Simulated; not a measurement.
The parent structure is Bi in the A7 type structure (space group R-3m, No. 166; a = 4.534 Å, c = 11.654 Å (hexagonal axes)).

(Cell as relaxed with PBE-D3(BJ).)

Levels (PAW, earlier PAW set): PBE-D3(BJ) (420 eV, spin-orbit coupling left out); PBEsol-D3(BJ) (420 eV, scalar-relativistic without spin-orbit coupling).

Each level relaxes its own structure.

```
base                 PBE-D3(BJ)  PBEsol-D3(BJ)
-------------------  ----------  -------------
volume per atom        34.57 Å³       32.57 Å³
lattice parameter a     4.534 Å        4.473 Å
band gap                   zero           zero
```

The change: the layers are restacked (one layer a cell, next layer shifted by [1/2, 0], start C2/m; a/√3 is a third of the long diagonal of a hexagonal layer's cell, and shifts in brackets are in units of the in-plane vectors) and relaxed. At both levels the buckled two-atom layers don't survive: they merge into evenly spaced flat planes of atoms (Cmcm). The gap between layers and the layer repeat distance below are therefore both the spacing of neighbouring atomic planes.

```csv
quantity,PBE-D3(BJ),PBEsol-D3(BJ)
gap between layers,3.13 Å,(withheld)
energy relative to the base (σ→0) (to 0.01 eV only: unlike meshes or grids),+0.02 eV/atom,(withheld)
layer repeat distance,3.12 Å,(withheld)
volume per atom,33.05 Å³,(withheld)
```

### Question
What does PBEsol-D3(BJ) give?

### Answer

- gap between layers, PBEsol-D3(BJ): 2.97 Å
- energy relative to the base (σ→0) (to 0.01 eV only: unlike meshes or grids), PBEsol-D3(BJ): 0.00 eV/atom
- layer repeat distance, PBEsol-D3(BJ): 2.97 Å
- volume per atom, PBEsol-D3(BJ): 30.82 Å³

PBE-D3(BJ)'s gap between layers lies 0.16 Å above PBEsol-D3(BJ)'s; PBE-D3(BJ)'s energy relative to the base lies 0.02 eV/atom above PBEsol-D3(BJ)'s; PBE-D3(BJ)'s layer repeat distance lies 0.157 Å above PBEsol-D3(BJ)'s; PBE-D3(BJ)'s volume per atom lies 2.23 Å³ above PBEsol-D3(BJ)'s (7.2 %). Neither level is exact; PBEsol-D3(BJ) is the comparison here, not a measurement.

With Bi present, leaving out spin-orbit coupling can change the band edges. No phonon test of stability was made.
